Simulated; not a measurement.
# What biaxial strain +4.09 %, plane normal [001], relaxed out of plane does to ZnInGaO4

Start from an ordered model of ZnInGaO4 (space group R3m, No. 160), with Ga and Zn in separate layers. In the real crystal they are mixed over the same sites.

```yaml
crystal:
  lattice:
    - [1.65551, 0.95581, 8.58742]
    - [-1.65551, 0.95581, 8.58742]
    - [0.00000, -1.91161, 8.58742]
  atoms:
    - { symbol: In, position: [0.99693, 0.99693, 0.99693] }
    - { symbol: Ga, position: [0.21290, 0.21290, 0.21290] }
    - { symbol: Zn, position: [0.78126, 0.78126, 0.78126] }
    - { symbol: O, position: [0.13652, 0.13652, 0.13652] }
    - { symbol: O, position: [0.87896, 0.87896, 0.87896] }
    - { symbol: O, position: [0.28862, 0.28862, 0.28862] }
    - { symbol: O, position: [0.70480, 0.70480, 0.70480] }
```

Cartesian axes are those of the cell as printed.

Perturbation: biaxial strain +4.09 %, plane normal [001], relaxed out of plane (Cartesian); in-plane vectors clamped, the third vector and the atoms free.

Method: r2SCAN, no SOC, earlier PAW set. Γ-centred 12×12×12 mesh, Fermi–Dirac width 0.05 eV.

```json
[
 {"quantity": "volume per atom", "base": "11.65 Å³", "changed": "12.11 Å³", "shift": "+0.467 Å³"},
 {"quantity": "space group", "base": "R3m (No. 160)", "changed": "R3m (No. 160)", "shift": "–"},
 {"quantity": "pressure (mean of the normal stresses, compression positive)", "base": "0.00 GPa", "changed": "-6.22 GPa", "shift": "-6.22 GPa"},
 {"quantity": "band gap", "base": "1.77 eV", "changed": "1.55 eV", "shift": "-0.22 eV"},
 {"quantity": "gap character", "base": "direct at Γ", "changed": "indirect, valence-band top away from Γ → conduction-band bottom at Γ", "shift": "–"},
 {"quantity": "smallest direct gap", "base": "1.77 eV", "changed": "1.72 eV", "shift": "-0.05 eV"},
 {"quantity": "width of the top valence band", "base": "0.55 eV", "changed": "0.52 eV", "shift": "-0.035 eV"},
 {"quantity": "electron mass", "base": "0.22 mₑ (at Γ)", "changed": "0.21 mₑ (at Γ)", "shift": "–"},
 {"quantity": "out-of-plane strain", "base": "–", "changed": "-4.00 %", "shift": "–"},
 {"quantity": "ratio −ε⊥/ε∥", "base": "–", "changed": "0.98", "shift": "–"},
 {"quantity": "mean in-plane stress (compression positive)", "base": "–", "changed": "-9.3 GPa", "shift": "–"}
]
```

Masses are band curvatures over ±0.01 Å⁻¹ around the edge. No phonon test of stability was made.
